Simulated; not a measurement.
Consider the energy of one form of SiO2 over another. The value is E(A) − E(B), in meV per atom.

A: SiO2 (Pbcn), 12 atoms in the cell, k-point mesh 8×8×8 on the run's own vectors.
```cif
data_O8Si4
_chemical_formula_sum 'Si4 O8'
_space_group_name_H-M_alt 'Pbcn'
_space_group_IT_number 60
_space_group_name_Hall '-P 2n 2ab'
_cell_length_a 4.11406
_cell_length_b 5.08087
_cell_length_c 4.52551
_cell_angle_alpha 90.000
_cell_angle_beta 90.000
_cell_angle_gamma 90.000
loop_
_atom_site_label
_atom_site_type_symbol
_atom_site_symmetry_multiplicity
_atom_site_Wyckoff_symbol
_atom_site_fract_x
_atom_site_fract_y
_atom_site_fract_z
_atom_site_occupancy
Si1 Si 4 c 0.00000 0.15190 0.75000 1
O1 O 8 d 0.23092 0.11761 0.07989 1
```

B: SiO2 (rutile, P4₂/mnm), 6 atoms in the cell, k-point mesh 12×8×8 on the run's own vectors.
```yaml
crystal:
  lattice:
    - [0.00000, 0.00000, 2.68997]
    - [4.23575, 0.00000, 0.00000]
    - [0.00000, 4.23575, 0.00000]
  atoms:
    - { symbol: Si, position: [0.50000, 0.50000, 0.50000] }
    - { symbol: Si, position: [0.00000, 0.00000, 0.00000] }
    - { symbol: O, position: [0.00000, 0.69302, 0.69302] }
    - { symbol: O, position: [0.00000, 0.30698, 0.30698] }
    - { symbol: O, position: [0.50000, 0.80698, 0.19302] }
    - { symbol: O, position: [0.50000, 0.19302, 0.80698] }
```

Plane-wave PAW calculations with the program, its PAW set soft_1, cutoff 420 eV. The structures are at rest with PBE; other levels are single points on them. HSE06 runs on coarser k-point meshes, mended by the PBE difference between the two meshes. Neutral cells; Fermi-Dirac smearing of at most 0.05 eV in the solids, energies taken to zero width. The lattices are those relaxed with PBE, so at other levels the solids can be strained, which adds to the spread. A dispersion term (D3(BJ), or D4 for r2SCAN) was computed beside these levels and is taken off wherever the name lacks it. Static lattices, no vibrational contributions. No structure search was made; lower ones may exist. No phonons were computed, so the higher form may be unstable once its symmetry is let go.

Question: Give the value at the level HSE06.

Answer: 59 meV/atom for A less B, so SiO2 (rutile, P4₂/mnm) (B) lies lower.

Question: List the value at the remaining levels and say how far they part.

Answer: 
| Level | value (meV/atom) | less HSE06 |
|---|---|---|
| PBE | 58 | -1 |

The levels shown span only 1 meV/atom, too little to tell them apart.
